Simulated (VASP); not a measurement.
AgBr: energy against volume

AgBr (rock salt, Fm-3m, 24.763 Å³/atom and stress up to 0.20 GPa in the relaxed cell, cube axes along x, y and z) under an equal strain ε along all three axes. PBE in VASP (plane waves, PAW), 480 eV, 10×10×10 Γ-centred mesh, Gaussian smearing 0.05 eV; ions are relaxed, or left where forces stay under 0.02 eV/Å, within the symmetry of each cell.

Here V stands for volume and E for E less E0.

| volume (Å³/atom) | E less E0 (meV/atom) | pressure (GPa) |
|---|---|---|
| 23.3071 | 14.03 | 3.04 |
| 23.6657 | 8.11 | 2.24 |
| 24.0279 | 3.87 | 1.50 |
| 24.3938 | 1.20 | 0.82 |
| 24.7634 | 0.00 | 0.20 |
| 25.1367 | 0.19 | -0.38 |
| 25.5138 | 1.67 | -0.90 |
| 25.8946 | 4.36 | -1.39 |
| 26.2792 | 8.19 | -1.83 |
| 27.0597 | ? | ? |

Taking the third-order Birch-Murnaghan form, a cubic in V^(-2/3) for E over the 9 complete rows: With u = V^(-2/3) - 0.1178, the rows have u = 0.0047579, 0.0035167, 0.0022944, 0.0010905, -0.0000955, -0.0012637, -0.0024149, -0.0035489, -0.0046663. Least squares gives E = 0.047 + 511.3·u + 496733·u² + 2832268·u³. Residuals (row less fit): 0.000, -0.001, 0.001, 0.001, -0.003, 0.002, 0.001, -0.002, 0.001; standard error 0.002 (degrees of freedom: 5). Its minimum lies at u = -0.0005169, so V0 = (0.1172831)^(-3/2) = 24.90. There d²E/du² = 984700 and d³E/du³ = 1.699e7, so B0 = (4/9) × 24.90^(-7/3) × 984700 × 0.160218 = 38.7 GPa (the last factor turns the table's units into GPa), and B0' = 4 + (2/3) × 0.1172831 × (1.699e7)/984700 = 5.3. B0' rests on the cubic coefficient alone and has a standard error well under 0.1 from these residuals.

### Question
Predict the withheld E at V = 27.0597 from the fit, and compare with the calculation.

### Answer
u = -0.0068524, so E = 0.047 + 511.3 × (-0.0068524) + 496733 × (-0.0068524)² + 2832268 × (-0.0068524)³ = 18.956 meV/atom. The calculation gives 18.95 meV/atom, 0.006 meV/atom below the prediction (0.0 % of the range of E in the table). The row lies outside the fitted rows, so this is an extrapolation. The scatter of the fitted rows lies at the last printed digit.

Other structures, which can take over under pressure, weren't tried. The same form fitted to the pressure column gives B0' = 5.4; series where the two differ by over 0.4 aren't shown. Rows are the converged runs of the series near zero and its far end, less any whose ions stayed unrelaxed beside relaxed ones; series whose fitted rows scatter by over a few per cent of the range, as at a crossing or softening among them, aren't shown in this form.
